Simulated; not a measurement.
Base system: GaP in the zinc blende structure (space group F-43m, No. 216; a = 5.438 Å).

It is then changed as follows: full substitution Ga → Al; the structure is relaxed again.

Levels (PAW): PBEsol (420 eV, no SOC); r2SCAN (500 eV, spin-orbit coupling left out); HSE06 (420 eV, no SOC).

One geometry, relaxed with PBEsol, under each level:

Notes on the quantities. hole mass: degenerate bands, along [100].

| level | band gap | lowest conduction level above the VBM at special points | electron mass | hole mass | pressure |
|---|---|---|---|---|---|
| PBEsol | 1.45 eV | X 1.45 eV; K 2.32 eV; U 2.32 eV; L 2.71 eV | 0.77 mₑ along k, 0.24 mₑ across (at X) | 0.19, 0.54, 0.54 mₑ (at Γ) | 0.00 GPa |
| r2SCAN | 1.92 eV | X 1.92 eV; K 2.80 eV; U 2.80 eV; L 3.30 eV | 0.76 mₑ along k, 0.25 mₑ across (at X) | 0.22, 0.54, 0.54 mₑ (at Γ) | 0.41 GPa |
| HSE06 | 2.28 eV | X 2.28 eV; K 3.19 eV; U 3.19 eV; Γ 4.19 eV | – | – | – |

Single points use the geometry relaxed with PBEsol. Their cutoffs differ, which shifts pressures a little. HSE06 gaps are upper bounds (no full band path). The level at L is not available under HSE06, so that row doesn't show whether L lies above or below Γ. Masses are band curvatures over ±0.01 Å⁻¹ around the edge. Along k means along the line from Γ to the band edge. Stability against distortions was not tested.
